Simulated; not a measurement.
Sn, element substitutions

Base system: Sn (space group I4_1/amd, No. 141; a = 5.947 Å, c = 3.212 Å).

Each row replaces one element on all its sites; cell and atoms are relaxed.

Level of theory: plane-wave PAW DFT at the PBE level (unnamed code 420 eV), no spin-orbit coupling, earlier PAW set.

```tsv
case	space group	band gap	volume per atom
base	I4_1/amd (No. 141)	zero	28.40 Å³
Sn → C	Fd-3m (No. 227)	4.13 eV	5.70 Å³
Sn → Ni	I4_1/amd (No. 141)	zero	12.01 Å³
Sn → H	Fd-3m (No. 227)	zero	3.41 Å³
Sn → Cd	I4_1/amd (No. 141)	zero	25.82 Å³
```

Other magnetic orders, which the real material may have, were not ruled out. No phonon test of stability was made. As relaxed here, Ni, H and Cd are hypothetical phases, not in the database extracts checked.
